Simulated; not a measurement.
# How far PBE and r2SCAN part for HfO2, Hf → Zn

Take HfO₂ (space group P4_2/nmc, No. 137; a = 3.6048 Å, c = 5.2650 Å) as the base.

(Cell as relaxed with PBE.)

Levels (PAW, earlier PAW set): PBE (420 eV, no spin-orbit coupling); r2SCAN (500 eV, no spin-orbit coupling).

Each level relaxes its own structure.

| base | PBE | r2SCAN |
|---|---|---|
| volume per atom | 11.40 Å³ | 11.10 Å³ |
| lattice parameter a | 3.605 Å | 3.577 Å |
| band gap | 4.67 eV | 5.27 eV |

It is then changed as follows: full substitution Hf → Zn; the structure is relaxed again.

```tsv
quantity	PBE	r2SCAN
shortest interatomic distance	1.987 Å	(withheld)
space group	I4/mmm (No. 139)	(withheld)
```

Q: What does r2SCAN give?

A: 
- shortest interatomic distance, r2SCAN: 1.951 Å
- space group, r2SCAN: I4/mmm (No. 139)

PBE's shortest interatomic distance lies 0.036 Å above r2SCAN's (1.8 %); the two agree on the space group. Neither level is exact; r2SCAN is the comparison here, not a measurement.

Other magnetic orders, which the real material may have, were not ruled out. With Hf present, leaving out spin-orbit coupling can change the band edges. No phonon test of stability was made. As relaxed here, ZnO2 is a hypothetical phase, not in the database extracts checked. Spin-polarised in the final run: r2SCAN ZnO2; the other runs are not. This is not the structure that HfO2 has at room temperature and ambient pressure.
